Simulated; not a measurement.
For ZrSiO4 (I4₁/amd, No. 141), PBE (PAW) gives:

- lattice parameter a: 6.678 Å
- lattice parameter c: 6.024 Å

Question: What does r²SCAN+rVV10 (plane waves, PAW) give for the same quantities?

Answer: 
- lattice constant a: 6.607 Å (falls by 1.1 %)
- lattice parameter c: 5.984 Å (falls by 0.7 %)

Changes are worked out from the printed values.

Unless a cell is named, each level is at its own relaxed cell (PBE 11.19, r²SCAN+rVV10 10.88 Å³/atom).

The program's density-functional and Hartree–Fock values are scalar-relativistic unless marked +SOC, with PAW data made under PBE.

The program is a code for electronic structure.
